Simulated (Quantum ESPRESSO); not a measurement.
Quantum ESPRESSO run on Ag2O (P-3m1, 3 atoms in the cell): self-consistent single point

Level of theory: PBEsol, GBRV 1.5 ultrasoft (PBESOL) pseudopotentials (plane waves; Quantum ESPRESSO).

Input:

```fortran
&CONTROL
    calculation = 'scf'
    prefix = 'run'
    outdir = './work'
    pseudo_dir = './'
    tprnfor = .true.
    tstress = .true.
/
&SYSTEM
    ibrav = 4
    celldm(1) = 6.076357984
    celldm(3) = 1.55142163847
    nat = 3
    ntyp = 2
    ecutwfc = 40
    ecutrho = 320
    occupations = 'smearing'
    smearing = 'gaussian'
    degauss = 0.0073499
/
&ELECTRONS
    conv_thr = 1.0e-11
    mixing_beta = 0.7
/
ATOMIC_SPECIES
Ag   107.8682  ag_pbesol_v1.4.uspp.F.UPF
O     15.9990  o_pbesol_v1.2.uspp.F.UPF
ATOMIC_POSITIONS {crystal}
Ag    0.666666667    0.333333333    0.287380000
Ag    0.333333333    0.666666667    0.712620000
O     0.000000000    0.000000000    0.000000000
K_POINTS {automatic}
14 14 8  0 0 0
```

Output (repeated stretches shortened):

```
     G-vector sticks info
     --------------------
     sticks:   dense  smooth     PW     G-vecs:    dense   smooth      PW
     Sum         817     421    121                29141    10297    1785

     bravais-lattice index     =            4
     lattice parameter (alat)  =       6.0764  a.u.
     unit-cell volume          =     301.4328 (a.u.)^3
     number of atoms/cell      =            3
     number of atomic types    =            2
     number of electrons       =        44.00
     number of Kohn-Sham states=           26
     kinetic-energy cutoff     =      40.0000  Ry
     charge density cutoff     =     320.0000  Ry
     scf convergence threshold =      1.0E-11
     mixing beta               =       0.7000
     number of iterations used =            8  plain     mixing
     Exchange-correlation= SLA  PW   PSX  PSC
                           (   1   4  10   8   0   0   0)

     crystal axes: (cart. coord. in units of alat)
               a(1) = (   1.000000   0.000000   0.000000 )
               a(2) = (  -0.500000   0.866025   0.000000 )
               a(3) = (   0.000000   0.000000   1.551422 )

     reciprocal axes: (cart. coord. in units 2 pi/alat)
               b(1) = (  1.000000  0.577350 -0.000000 )
               b(2) = (  0.000000  1.154701  0.000000 )
               b(3) = (  0.000000 -0.000000  0.644570 )

     ./ag_pbesol_v1.4.uspp.F.UPF
     Pseudo is Ultrasoft + core correction, Zval = 19.0
     Using radial grid of  887 points,  6 beta functions with:
     Q(r) pseudized with  6 coefficients,  rinner =    1.300   1.300   1.300
                                                       1.300   1.300

     ./o_pbesol_v1.2.uspp.F.UPF
     Pseudo is Ultrasoft + core correction, Zval =  6.0
     Using radial grid of  737 points,  5 beta functions with:
     Q(r) pseudized with  8 coefficients,  rinner =    0.900   0.900   0.900
                                                       0.900   0.900

     atomic species   valence    mass     pseudopotential
     Ag               19.00   107.86820     Ag( 1.00)
     O                 6.00    15.99900     O ( 1.00)

     12 Sym. Ops., with inversion, found

   Cartesian axes

     site n.     atom                  positions (alat units)
         1        Ag     tau(   1) = (   0.5000000   0.2886751   0.4458476  )
         2        Ag     tau(   2) = (  -0.0000000   0.5773503   1.1055741  )
         3        O      tau(   3) = (   0.0000000   0.0000000   0.0000000  )

     number of k points=   168  Gaussian smearing, width (Ry)=  0.0073

     Number of k-points >= 100: set verbosity='high' to print them.

     Dense  grid:    29141 G-vectors     FFT dimensions: (  36,  36,  54)

     Smooth grid:    10297 G-vectors     FFT dimensions: (  25,  25,  40)

     Initial potential from superposition of free atoms

     starting charge      42.9999, renormalised to      44.0000

     Self-consistent Calculation

     iteration #  1     ecut=    40.00 Ry     beta= 0.70
     Davidson diagonalization with overlap
     ethr =  1.00E-02,  avg # of iterations =  2.2

     total energy              =    -621.33331276 Ry
     estimated scf accuracy    <       3.18045585 Ry

     iteration #  2     ecut=    40.00 Ry     beta= 0.70
     Davidson diagonalization with overlap
     ethr =  7.23E-03,  avg # of iterations =  2.5

     total energy              =    -621.24492855 Ry
     estimated scf accuracy    <      10.80167422 Ry

     iteration #  3     ecut=    40.00 Ry     beta= 0.70
     Davidson diagonalization with overlap
     ethr =  7.23E-03,  avg # of iterations =  2.0

     total energy              =    -623.01940387 Ry
     estimated scf accuracy    <       1.23568330 Ry

   [... 7 blocks of this kind left out ...]

     iteration # 11     ecut=    40.00 Ry     beta= 0.70
     Davidson diagonalization with overlap
     ethr =  5.73E-12,  avg # of iterations =  1.1

     total energy              =    -623.17025679 Ry
     estimated scf accuracy    <          4.4E-11 Ry

     iteration # 12     ecut=    40.00 Ry     beta= 0.70
     Davidson diagonalization with overlap
     ethr =  1.01E-13,  avg # of iterations =  2.0

     End of self-consistent calculation

     Number of k-points >= 100: set verbosity='high' to print the bands.

     the Fermi energy is    12.9822 ev

!    total energy              =    -623.17025679 Ry
     estimated scf accuracy    <          2.0E-12 Ry
     smearing contrib. (-TS)   =      -0.00085555 Ry
     internal energy E=F+TS    =    -623.16940124 Ry

     The total energy is F=E-TS. E is the sum of the following terms:
     one-electron contribution =    -279.85095705 Ry
     hartree contribution      =     160.41959518 Ry
     xc contribution           =     -64.38080798 Ry
     ewald contribution        =    -439.35723139 Ry

     convergence has been achieved in  12 iterations

     Forces acting on atoms (cartesian axes, Ry/au):

     atom    1 type  1   force =     0.00000000    0.00000000    0.00045695
     atom    2 type  1   force =     0.00000000    0.00000000   -0.00045695
     atom    3 type  2   force =     0.00000000    0.00000000    0.00000000

     Total force =     0.000646     Total SCF correction =     0.000005

          total   stress  (Ry/bohr**3)                   (kbar)     P=      -91.23
  -0.00060533   0.00000000  -0.00000000          -89.05        0.00       -0.00
   0.00000000  -0.00060533  -0.00000000            0.00      -89.05       -0.00
  -0.00000000  -0.00000000  -0.00064982           -0.00       -0.00      -95.59

   JOB DONE.
```

The run converged in 12 iterations.

The starting cell comes from a database of computed structures (which also holds hypothetical and non-ambient phases and stackings), without a prior relaxation at this level. With a pressure of about -9 GPa the cell is away from its equilibrium volume at this level. The run gives no clean gap (levels at the Fermi energy touch, overlap or are partly filled at this smearing), which alone does not show that the compound is a metal.

Cost on one core of a shared machine: roughly 50 s.
